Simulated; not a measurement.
The reference is SrO in the rock salt structure (space group Fm-3m, No. 225; a = 5.195 Å). Axes: x, y, z lie along the cube axes.

Level of theory: plane-wave PAW DFT at the PBE level (unnamed code 420 eV), no SOC.

The change: a pure shear with ε_xy = ε_yx = -0.0088; the atoms relax in the strained cell.

### Question
Predict the stress tensor and what it implies for the stiffness.

### Answer
Stress of the strained cell less that of the base (GPa, compression positive):
```
   0.00    0.96    0.00
   0.96    0.00    0.00
   0.00    0.00   -0.02
```

Then −Δσ/γ with γ = 2ε = -0.0176 gives relaxed-ion elastic constants: C66 ≈ 54 GPa.

Stability against distortions was not tested.
